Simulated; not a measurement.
Consider this model of molten Si$_{28}$O$_{28}$. The frame is taken from the liquid, at a set temperature of 3100 K (mean kinetic temperature of the stretch 3313 K), run with the CHGNet potential and a short-range wall. O atoms were pushed apart under 1.9 Å during the dynamics, to hinder bonds among them. The volume is set by the preparation, not predicted. It is a model cell: composition and starting density were chosen by hand, and all elements were melted together. Formal charges leave 56 electrons over. Levels lie close to the Fermi energy in this frame, and no moments were tried. The stretch lasted under a few ps.

```
OSi
1.0
    9.84200     0.00000     0.00000
    0.00000     9.84200     0.00000
    0.00000     0.00000     9.84200
Si O
28 28
Direct
  0.05445   0.36454   0.44966
  0.10998   0.21354   0.14409
  0.33412   0.86723   0.73229
  0.17443   0.91121   0.46260
  0.88372   0.36272   0.71694
  0.44784   0.18717   0.16688
  0.85544   0.95765   0.72085
  0.65338   0.72433   0.26948
  0.79370   0.20392   0.33294
  0.21617   0.50479   0.36955
  0.31212   0.40266   0.88338
  0.64752   0.36761   0.15870
  0.49021   0.81168   0.40296
  0.90196   0.90570   0.38039
  0.34514   0.89645   0.04485
  0.54863   0.48258   0.54034
  0.56755   0.90024   0.04316
  0.60438   0.07323   0.61516
  0.96371   0.56615   0.79350
  0.12597   0.21379   0.67919
  0.55185   0.34576   0.82338
  0.38043   0.18870   0.51338
  0.87646   0.47952   0.01701
  0.26484   0.10819   0.89886
  0.78687   0.69330   0.91883
  0.46501   0.68370   0.89287
  0.76075   0.12981   0.98926
  0.17853   0.52572   0.06785
  0.73242   0.44683   0.04878
  0.61193   0.45966   0.68823
  0.25393   0.92670   0.86989
  0.68482   0.58035   0.35083
  0.87785   0.34129   0.51182
  0.74363   0.99730   0.59754
  0.28907   0.15198   0.73571
  0.88714   0.65088   0.06567
  0.80641   0.81427   0.80773
  0.56379   0.09692   0.04101
  0.50827   0.90582   0.59166
  0.76982   0.85088   0.33298
  0.32522   0.69267   0.97920
  0.42929   0.35000   0.50645
  0.49926   0.39535   0.09435
  0.04758   0.48163   0.33098
  0.80666   0.06694   0.84887
  0.01670   0.43576   0.10842
  0.34539   0.20326   0.00999
  0.87873   0.06702   0.31481
  0.29877   0.05431   0.44099
  0.54617   0.11855   0.45875
  0.07457   0.10512   0.58849
  0.98307   0.25549   0.79310
  0.05290   0.85333   0.35175
  0.12852   0.10743   0.02526
  0.22641   0.59215   0.22088
  0.23050   0.79847   0.65083
```

The numbers are results of PBE, scalar-relativistic without spin-orbit coupling (plane waves to 420 eV, PAW), not measurements. Sampling: the zone centre alone; Fermi-Dirac width 0.1 eV; no spin polarisation. One k-point is coarse where levels lie close to the Fermi energy, as here: forces can move by some tenths of an eV/Å on a denser mesh.

What static pressure (without the ions' kinetic part) does the frame have on this sampling and cutoff?

1.53 GPa

Give the DFT forces beside those of the CHGNet potential, and the mean absolute difference of the components.


```tsv
atom	Fx	Fy	Fz	Fx CHGNet	Fy CHGNet	Fz CHGNet
Si1	-3.52	-2.29	2.07	-3.02	-0.91	1.22
Si2	-0.25	1.54	1.42	-0.33	1.14	1.81
Si3	7.44	0.08	1.87	6.16	1.16	2.62
Si4	2.35	0.80	0.85	2.54	2.46	1.03
Si5	-1.15	0.72	-1.63	-0.51	0.30	-2.11
Si6	0.43	0.57	-2.26	0.20	1.08	-2.87
Si7	0.25	-1.05	0.20	-0.45	-0.24	0.82
Si8	2.60	-0.93	0.36	1.41	-0.76	1.11
Si9	0.15	1.29	0.94	-0.32	1.10	0.82
Si10	1.01	2.45	-1.67	-0.44	1.31	-1.60
Si11	-0.25	0.58	0.28	0.32	0.56	0.28
Si12	-2.19	-0.92	1.86	-0.96	-0.54	2.74
Si13	-3.24	1.43	3.40	-0.99	1.43	2.74
Si14	2.19	3.82	1.93	2.89	3.99	1.89
Si15	-2.25	-2.57	0.39	-1.39	-2.39	-0.13
Si16	-1.75	0.75	-1.88	-1.57	-0.47	-0.99
Si17	2.87	0.10	0.25	0.53	0.93	-0.07
Si18	-4.70	-0.42	-0.46	-3.89	-1.96	-1.61
Si19	-0.33	-0.75	0.84	-0.06	-0.44	-0.12
Si20	0.69	4.55	2.72	1.22	4.22	3.03
Si21	1.25	0.10	-1.14	0.01	1.18	-1.31
Si22	2.39	-1.38	-1.56	1.93	-1.67	-1.33
Si23	9.03	3.57	-2.13	7.91	2.90	-0.78
Si24	-1.63	-0.91	2.40	-1.23	-0.48	1.41
Si25	0.19	0.45	0.11	0.64	-0.71	0.85
Si26	0.65	0.31	-1.51	0.59	0.10	-1.08
Si27	-1.07	0.44	1.31	-0.74	0.20	1.46
Si28	-0.03	-0.13	0.34	-0.69	-0.57	0.93
O29	-3.37	-0.69	0.24	-3.45	-0.64	0.00
O30	-0.35	-1.12	1.95	-0.18	-0.92	1.38
O31	-0.13	3.14	1.68	0.18	2.27	1.59
O32	-0.46	0.51	-1.63	-0.31	0.63	-0.88
O33	1.80	-0.07	1.19	2.32	-0.09	0.54
O34	3.15	-0.54	0.19	3.12	-0.94	0.59
O35	-1.12	-0.49	1.21	-1.96	-0.10	1.53
O36	-1.80	0.92	-1.28	-1.30	0.88	-1.65
O37	0.20	1.24	-0.50	0.42	1.35	-0.69
O38	1.18	-1.26	0.59	1.10	-0.50	0.54
O39	-0.80	-0.47	-0.11	-0.25	0.02	-0.48
O40	-4.71	-3.96	-1.99	-4.63	-3.80	-2.40
O41	-1.01	1.49	2.34	-0.52	1.75	1.26
O42	0.25	0.43	0.22	0.22	0.41	-0.02
O43	-1.24	-1.18	0.70	-1.36	-1.95	1.07
O44	-0.50	0.13	2.46	0.14	-0.38	2.73
O45	-0.05	-0.88	-1.14	-0.01	-0.87	-1.26
O46	0.21	-0.90	-1.63	0.33	-0.52	-2.51
O47	0.66	0.81	-1.05	1.25	0.49	0.60
O48	1.23	-1.37	0.47	1.09	-0.86	0.42
O49	-1.42	0.12	0.19	-1.49	-0.67	-0.15
O50	0.01	1.17	0.40	-0.38	1.68	1.13
O51	-1.79	-4.85	-3.30	-2.30	-4.79	-3.33
O52	2.43	-0.96	-1.10	2.23	-0.84	-0.75
O53	1.20	0.15	-0.08	0.15	-0.29	-0.68
O54	-0.41	-0.98	-2.98	-0.26	-1.30	-3.42
O55	0.65	-0.53	-1.42	1.06	-0.21	-0.97
O56	-4.95	-2.12	-4.92	-4.95	-2.73	-4.97
```
(forces in eV/Å)
Mean absolute difference 0.498 eV/Å against an r.m.s. DFT component of 1.95 eV/Å.
